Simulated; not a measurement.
Starting structure for H on the 1x1 (10-10) surface of wurtzite ZnO (cut with top plane O + Zn), one in a 1x1 cell, started at the site 'top O'.

Host crystal: wurtzite ZnO, with a band gap (PBE, scalar-relativistic without spin-orbit coupling).

```xyz
17
Lattice="3.2795 0.0000 0.0000 0.0000 5.2938 0.0000 0.0000 0.0000 28.5000" Properties=species:S:1:pos:R:3 pbc="T T T"
O      1.6397     1.9980     9.5337
Zn     1.6397     5.4592     9.8703
O      0.0000     4.6170    10.4747
Zn     0.0000     2.6193    10.3425
O      0.0000     1.9680    12.3364
Zn     0.0000     5.2726    12.4339
O      1.6397     4.6064    13.3227
Zn     1.6397     2.5965    13.2567
O      1.6397     1.9595    15.1773
Zn     1.6397     5.2434    15.2433
O      0.0000     4.6149    16.1636
Zn     0.0000     2.6257    16.0661
O      0.0000     1.9701    18.0253
Zn     0.0000     5.2662    18.1575
O      1.6397     4.6449    18.9663
Zn     1.6397     2.8123    18.6297
H      1.6397     4.6449    19.9463
```

Level of theory: PBE (plane waves to 420 eV, PAW).

Model: 17-atom slab, 9.4 Å thick at the start under the adsorbate (thin: gaps and levels are the slab's own), 6x4x1 mesh, Fermi-Dirac 0.01 eV, dipole correction, 8 atoms held, the rest relaxed; symmetry of the start imposed; spin-polarised, no spin-orbit, no U, no dispersion correction. Held atoms (counted from 1): 1, 2, 3, 4, 5, 6, 7, 8.

### Question
Which atoms move most when this structure relaxes, how far, and what energy is gained?

### Answer
the energy falls by 0.69 eV. At the end H is bonded to O. In PBE it is, or lies within 0.03 eV of, the lowest of the starts that converged. Moves over a fifth of the largest (Å, atoms counted from 1):

```csv
atom,Δx,Δy,Δz
Zn16,0.00,-0.30,0.49
H17,0.00,0.37,-0.04
Zn14,0.00,0.06,-0.17
```

Path of the relaxation:

```csv
step,E − E_final (eV)
1,0.685
2,0.391
3,0.107
4,0.020
5,0.012
6,0.001
7,0.000
8,0.000
```
